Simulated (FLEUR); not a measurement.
Convergence test for Al2Pt (Fm-3m, 3 atoms in the cell)

```
CELL_PARAMETERS angstrom
      0.00000     2.95500     2.95500
      2.95500     0.00000     2.95500
      2.95500     2.95500     0.00000
ATOMIC_POSITIONS crystal
  Pt 0.00000 0.00000 0.00000
  Al 0.25000 0.25000 0.25000
  Al 0.75000 0.75000 0.75000
```

Method of the run: FLEUR with PBE, all-electron FLAPW (FLEUR), scalar-relativistic valence.

The starting cell comes from a database of published, mostly measured structures (it also holds non-ambient and calculated ones), without a prior relaxation at this level. Spin polarisation is off. Values depend on the basis (sphere radii, cutoffs, local orbitals), which need not be converged.

Held fixed: xcFunctional = pbe; jspins = 1; l_soc = F; mode = hist; fermiSmearingEnergy = 0.00367493 Htr; mesh (inpgen div1-3) = 7 7 7; inpgen gamma flag = false; numbands = 0; maxIterBroyd = 15; imix = Anderson; alpha = 0.05; precondParam = 0; minDistance = 1e-05 me/bohr^3; ctail = T; kcrel = 0; coretail_lmax = 0; theta = 0. Moved along with it: Gmax, GmaxXC.

ΔF is the free energy per atom less that of the last row (5.6 1/bohr).

The series runs over Kmax = 3.6 1/bohr; 3.9 1/bohr; 4.2 1/bohr; 4.4 1/bohr; 4.6 1/bohr; 4.8 1/bohr; 5 1/bohr; 5.3 1/bohr; 5.6 1/bohr.

Task: From which setting on does the energy stay within 10 meV/atom of the last one?

Result: From Kmax = 3.9 1/bohr on; the one before it is off by 16 meV/atom.

```tsv
Kmax	ΔF (meV/atom)	basis size	iterations
3.6 1/bohr	16.4	286	15
3.9 1/bohr	8.7	359	16
4.2 1/bohr	5.1	448	16
4.4 1/bohr	3.9	531	16
4.6 1/bohr	3.0	583	16
4.8 1/bohr	2.3	663	15
5 1/bohr	1.98	748	16
5.3 1/bohr	0.35	893	16
5.6 1/bohr	0.00	1045	16
```
